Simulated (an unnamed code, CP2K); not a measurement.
A CP2K input for a self-consistent single point of K3Al (Pm-3m, 4 atoms in the cell) (DFT PBEsol, GPW, DZVP-MOLOPT-SR-GTH basis, GTH-PBE potentials (GTH_POTENTIALS)):

```
&GLOBAL
  PROJECT scf
  RUN_TYPE ENERGY_FORCE
  PRINT_LEVEL LOW
&END GLOBAL
&FORCE_EVAL
  METHOD Quickstep
  STRESS_TENSOR ANALYTICAL
  &DFT
    BASIS_SET_FILE_NAME BASIS_MOLOPT
    POTENTIAL_FILE_NAME GTH_POTENTIALS
    &QS
      METHOD GPW
      EPS_DEFAULT 1E-11
    &END QS
    &MGRID
      CUTOFF 500
      REL_CUTOFF 50
      NGRIDS 5
    &END MGRID
    &SCF
      SCF_GUESS ATOMIC
      EPS_SCF 1E-6
      MAX_SCF 100
      ADDED_MOS 6
      &DIAGONALIZATION
        ALGORITHM STANDARD
      &END DIAGONALIZATION
      &MIXING
        METHOD BROYDEN_MIXING
        ALPHA 0.2
        NBUFFER 12
      &END MIXING
      &SMEAR ON
        METHOD FERMI_DIRAC
        ELECTRONIC_TEMPERATURE [K] 580.23
      &END SMEAR
    &END SCF
    &KPOINTS
      SCHEME MONKHORST-PACK 5 5 5
    &END KPOINTS
    &XC
      &XC_FUNCTIONAL
        &PBE
          PARAMETRIZATION PBESOL
        &END PBE
      &END XC_FUNCTIONAL
    &END XC
    &PRINT
      &MO
        EIGENVALUES T
        OCCUPATION_NUMBERS T
        NDIGITS 8
        FILENAME mo
        &EACH
          QS_SCF 0
        &END EACH
        ADD_LAST NUMERIC
      &END MO
      &MULLIKEN OFF
      &END MULLIKEN
    &END PRINT
  &END DFT
  &SUBSYS
    &CELL
      ABC 5.77187000 5.77187000 5.77187000
      ALPHA_BETA_GAMMA 90.00000000 90.00000000 90.00000000
      PERIODIC XYZ
    &END CELL
    &COORD
      SCALED
      K        0.00000000     0.50000000     0.50000000
      K        0.50000000     0.00000000     0.50000000
      K        0.50000000     0.50000000     0.00000000
      Al       0.00000000     0.00000000     0.00000000
    &END COORD
    &KIND K
      BASIS_SET DZVP-MOLOPT-SR-GTH-q9
      POTENTIAL GTH-PBE-q9
    &END KIND
    &KIND Al
      BASIS_SET DZVP-MOLOPT-SR-GTH-q3
      POTENTIAL GTH-PBE-q3
    &END KIND
  &END SUBSYS
  &PRINT
    &FORCES ON
    &END FORCES
    &STRESS_TENSOR ON
    &END STRESS_TENSOR
  &END PRINT
&END FORCE_EVAL
```

**Question.** Translate this input to the unnamed code.

**Answer.** This is the input that was run; spellings and numerical settings could be chosen otherwise.

Unnamed-code input:
```yaml
crystal:
  lattice:
    - [5.771870, 0.000000, 0.000000]
    - [0.000000, 5.771870, 0.000000]
    - [0.000000, 0.000000, 5.771870]
  atoms:
    - { symbol: K, position_ang: [0.000000, 2.885935, 2.885935] }
    - { symbol: K, position_ang: [2.885935, 0.000000, 2.885935] }
    - { symbol: K, position_ang: [2.885935, 2.885935, 0.000000] }
    - { symbol: Al, position_ang: [0.000000, 0.000000, 0.000000] }
kpoints:
  mp_grid: { grid: [5, 5, 5] }
hamiltonian:
  xc: pbesol
  pseudopotentials: { paw: { folder: ./paw }, kind: paw }
scf:
  occupations: { method: fermi_dirac, width: 0.05 }
output:
  forces: true
  eigenvalues: true
  stress: true
```

Basis settings and potentials, where a program has them, do not carry over. This input uses DFT, PBEsol, plane waves, PAW files made with PBE. Both were run: pressure -0.18 GPa in CP2K and -0.41 in the unnamed code. The unnamed code's pressure is the one without its finite-basis correction.

On the unnamed code: the starting cell comes from a database of computed structures (which also holds hypothetical and non-ambient phases and stackings), without a prior relaxation at this level.

On CP2K: the starting cell comes from a database of computed structures (which also holds hypothetical and non-ambient phases and stackings), without a prior relaxation at this level. Values carry the incompleteness of an atom-centred basis. The potentials were made for another functional than the one used.
